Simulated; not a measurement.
Step 1 of the relaxation of H on the C site in rock-salt TiC, charge 0: positions (Å) and forces (eV/Å). All values below come from PBE, PAW (plane waves to 420 eV). 4×4×4 shifted k-points, no spin polarisation. The relaxation began from host sites. No random moves were made, so the site's symmetry is held.

```
64
Lattice="8.6661 0.0000 0.0000 0.0000 8.6661 0.0000 0.0000 0.0000 8.6661" Properties=species:S:1:pos:R:3:forces:R:3 pbc="T T T"
Ti     0.0000     0.0000     0.0000    0.0000    0.0000   -2.2275
Ti     0.0000     2.1665     2.1665    0.0000    2.2275    0.0000
Ti     2.1665     0.0000     2.1665    2.2275    0.0000    0.0000
Ti     2.1665     2.1665     0.0000   -0.0497   -0.0497    0.0497
H      0.0000     0.0000     2.1665    0.0000    0.0000    0.0000
C      0.0000     2.1665     0.0000    0.0000   -0.3074    0.3074
C      2.1665     0.0000     0.0000   -0.3074    0.0000    0.3074
C      2.1665     2.1665     2.1665   -0.3074   -0.3074    0.0000
Ti     0.0000     0.0000     4.3330    0.0000    0.0000    2.2275
Ti     0.0000     2.1665     6.4995    0.0000    0.1099    0.0000
Ti     2.1665     0.0000     6.4995    0.1099    0.0000    0.0000
Ti     2.1665     2.1665     4.3330   -0.0497   -0.0497   -0.0497
C      0.0000     0.0000     6.4995    0.0000    0.0000    0.0000
C      0.0000     2.1665     4.3330    0.0000   -0.3074   -0.3074
C      2.1665     0.0000     4.3330   -0.3074    0.0000   -0.3074
C      2.1665     2.1665     6.4995    0.0004    0.0004    0.0000
Ti     0.0000     4.3330     0.0000    0.0000    0.0000   -0.1099
Ti     0.0000     6.4995     2.1665    0.0000   -2.2275    0.0000
Ti     2.1665     4.3330     2.1665    0.1099    0.0000    0.0000
Ti     2.1665     6.4995     0.0000   -0.0497    0.0497    0.0497
C      0.0000     4.3330     2.1665    0.0000    0.0000    0.0000
C      0.0000     6.4995     0.0000    0.0000    0.3074    0.3074
C      2.1665     4.3330     0.0000    0.0004    0.0000   -0.0004
C      2.1665     6.4995     2.1665   -0.3074    0.3074    0.0000
Ti     0.0000     4.3330     4.3330    0.0000    0.0000    0.1099
Ti     0.0000     6.4995     6.4995    0.0000   -0.1099    0.0000
Ti     2.1665     4.3330     6.4995    0.0073    0.0000    0.0000
Ti     2.1665     6.4995     4.3330   -0.0497    0.0497   -0.0497
C      0.0000     4.3330     6.4995    0.0000    0.0000    0.0000
C      0.0000     6.4995     4.3330    0.0000    0.3074   -0.3074
C      2.1665     4.3330     4.3330    0.0004    0.0000    0.0004
C      2.1665     6.4995     6.4995    0.0004   -0.0004    0.0000
Ti     4.3330     0.0000     0.0000    0.0000    0.0000   -0.1099
Ti     4.3330     2.1665     2.1665    0.0000    0.1099    0.0000
Ti     6.4995     0.0000     2.1665   -2.2275    0.0000    0.0000
Ti     6.4995     2.1665     0.0000    0.0497   -0.0497    0.0497
C      4.3330     0.0000     2.1665    0.0000    0.0000    0.0000
C      4.3330     2.1665     0.0000    0.0000    0.0004   -0.0004
C      6.4995     0.0000     0.0000    0.3074    0.0000    0.3074
C      6.4995     2.1665     2.1665    0.3074   -0.3074    0.0000
Ti     4.3330     0.0000     4.3330    0.0000    0.0000    0.1099
Ti     4.3330     2.1665     6.4995    0.0000    0.0073    0.0000
Ti     6.4995     0.0000     6.4995   -0.1099    0.0000    0.0000
Ti     6.4995     2.1665     4.3330    0.0497   -0.0497   -0.0497
C      4.3330     0.0000     6.4995    0.0000    0.0000    0.0000
C      4.3330     2.1665     4.3330    0.0000    0.0004    0.0004
C      6.4995     0.0000     4.3330    0.3074    0.0000   -0.3074
C      6.4995     2.1665     6.4995   -0.0004    0.0004    0.0000
Ti     4.3330     4.3330     0.0000    0.0000    0.0000   -0.0073
Ti     4.3330     6.4995     2.1665    0.0000   -0.1099    0.0000
Ti     6.4995     4.3330     2.1665   -0.1099    0.0000    0.0000
Ti     6.4995     6.4995     0.0000    0.0497    0.0497    0.0497
C      4.3330     4.3330     2.1665    0.0000    0.0000    0.0000
C      4.3330     6.4995     0.0000    0.0000   -0.0004   -0.0004
C      6.4995     4.3330     0.0000   -0.0004    0.0000   -0.0004
C      6.4995     6.4995     2.1665    0.3074    0.3074    0.0000
Ti     4.3330     4.3330     4.3330    0.0000    0.0000    0.0073
Ti     4.3330     6.4995     6.4995    0.0000   -0.0073    0.0000
Ti     6.4995     4.3330     6.4995   -0.0073    0.0000    0.0000
Ti     6.4995     6.4995     4.3330    0.0497    0.0497   -0.0497
C      4.3330     4.3330     6.4995    0.0000    0.0000    0.0000
C      4.3330     6.4995     4.3330    0.0000   -0.0004    0.0004
C      6.4995     4.3330     4.3330   -0.0004    0.0000    0.0004
C      6.4995     6.4995     6.4995   -0.0004   -0.0004    0.0000
```

The cell's energy here lies 0.75 eV above the relaxed end, reached after 5 steps.
